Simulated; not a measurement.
## Carrier doping in SiO2

The reference is SiO₂ in the rutile structure (space group P4_2/mnm, No. 136).

Space group P4₂/mnm (No. 136); a = b = 4.2362 Å, c = 2.6904 Å, α = β = γ = 90.00°

```json
[
 {"atom": "Si", "site": "2a", "symmetry": "m.mm", "x": "0.0000", "y": "0.0000", "z": "0.0000"},
 {"atom": "O", "site": "4f", "symmetry": "m.2m", "x": "0.3070", "y": "0.3070", "z": "0.0000"}
]
```

Carriers are added at fixed cell with a uniform background, and the atoms are relaxed within it; all runs are without spin polarisation, so magnetism of the holes was not tried; the Fermi–Dirac width is that of 300 K.

All numbers come from PBE, no SOC.

Candidates:
(a) holes 2.0×10^22 cm⁻³
(b) electrons 2.0×10^22 cm⁻³
(c) holes 1.0×10^22 cm⁻³

For the base:

```
Item                           Result
----------------------------  -------
Gap between the host's bands  5.04 eV
```

Problem. Order them by gap between the host's bands, lowest first.

Solution. (b) electrons 2.0×10^22 cm⁻³ (4.62 eV), (c) holes 1.0×10^22 cm⁻³ (5.24 eV), (a) holes 2.0×10^22 cm⁻³ (5.44 eV)

Carriers are added with a uniform compensating background; total energy and stress of such cells depend on the potential's zero and are not compared; many-body gap narrowing is missing at this level. Whether these cells are dynamically stable was not tested.
